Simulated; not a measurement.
Take PbS in the rock salt structure (space group Fm-3m, No. 225; a = 6.009 Å) as the base. Axes: x, y, z lie along the cube axes.

The values are results of PBE (plane waves to 420 eV, PAW, without spin-orbit coupling), not measurements.

Before the change:

| Property | Value |
|---|---|
| Band gap | 0.49 eV |

Perturbation: tensor shear ε_xy = +1.71 % (engineering shear γ = 0.0342); the atoms relax in the strained cell.

### Question
What does the calculation give for the energy relative to the base, stress and band gap after the change?

### Answer
The energy increases by 2.0 meV/atom; the stress (xx, yy, zz, yz, xz, xy; compression positive) is (0.01, 0.01, -0.02, 0.00, 0.00, -0.68) GPa; the band gap drops by 0.155 eV to 0.34 eV.

Spin-orbit coupling, missing from the scalar runs, can matter with Pb. No phonon test of stability was made.

The program is a code for electronic structure.
